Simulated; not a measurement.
Several settings converged on Y2Fe2Si2C (C2/m, 7 atoms in the cell)

```xyz
7
Lattice="5.2610 -1.9550 0.0000 5.2610 1.9550 0.0000 -4.2647 0.0000 5.1850" Properties=species:S:1:pos:R:3 pbc="T T T"
Y      1.6224     0.0000     3.6571
Y      4.6350     0.0000     1.5279
Fe     4.5482     0.0000     4.6905
Fe     1.7092     0.0000     0.4945
Si     7.6124     0.0000     1.4658
Si    -1.3550     0.0000     3.7193
C      0.0000     0.0000     0.0000
```

Base method: LDA (PW92), default PAW files made with PBE (plane waves).

Base settings: basis.ecutwfc = 420 eV; kpoints.mp_grid.grid = 6 6 4; hamiltonian.xc = lda; hamiltonian.pseudopotentials = {kind: paw} (the program's default PAW files); scf.occupations.method = gaussian; scf.occupations.width = 0.1 eV.

Core times come from one kind of shared machine, to one figure; runs under 30 s give none.

**Zone-centre phonons against the cutoff**

In this ladder: phonons.method = dfpt.

The mesh stays at the base's, so the ladder's end is converged at best in this setting alone.

Frequencies are those of the unrelaxed cell, without the LO-TO term of polar crystals.

Only quantities that move along the ladder and can be compared are tabulated.

```tsv
basis.ecutwfc	highest zone-centre frequency (cm⁻¹)	lowest optical frequency (cm⁻¹)	core time / last (rough)
210 eV	1098.8	156.8	0.2
295 eV	861.5	142.6	0.2
420 eV	831.0	142.9	0.6
505 eV	830.9	142.9	1
```

Coarsest basis.ecutwfc that holds the lowest optical frequency within 10 cm⁻¹ of the last step, with all finer ones: 295 eV, at about 0.2 of the last step's time; the step before is off by 14 cm⁻¹.

Coarsest basis.ecutwfc that holds the highest zone-centre frequency within 2 cm⁻¹ of the last step, with all finer ones: 420 eV; the step before is off by 31 cm⁻¹.

**The force threshold of a relaxation**

On Y2Fe2Si2C (Cm, 7 atoms in the cell): one atom moved by 0.15 angstrom.

In this ladder: relax = atoms.

The mesh stays at the base's, so the ladder's end is converged at best in this setting alone.

Only quantities that move along the ladder and can be compared are tabulated.

```tsv
relax.f_tol	free energy less the last step's (meV/atom)	largest force left (eV/Å)	relaxation steps	core time / last (rough)
0.2 eV/Å	0.35	0.1553	4	0.5
0.05 eV/Å	0.00	0.0029	6	0.7
0.02 eV/Å	0.00	0.0062	6	0.9
0.001 eV/Å	0.00	0.0011	8	1
```

Coarsest relax.f_tol that holds the free energy within 0.1 meV/atom of the last step, with all finer ones: 0.05 eV/Å; the step before is off by 0.35 meV/atom.

Coarsest relax.f_tol that holds the largest force left within 0.02 eV/Å of the last step, with all finer ones: 0.05 eV/Å; the step before is off by 0.15 eV/Å.

On the base run: the starting cell comes from a database of computed structures (which also holds hypothetical and non-ambient phases and stackings), without a prior relaxation at this level. Its lattice was rescaled by up to half a per cent. Spin polarisation is off. In the base run, with a pressure of about -7 GPa the cell is away from its equilibrium volume at this level.

Keys are those of the program.
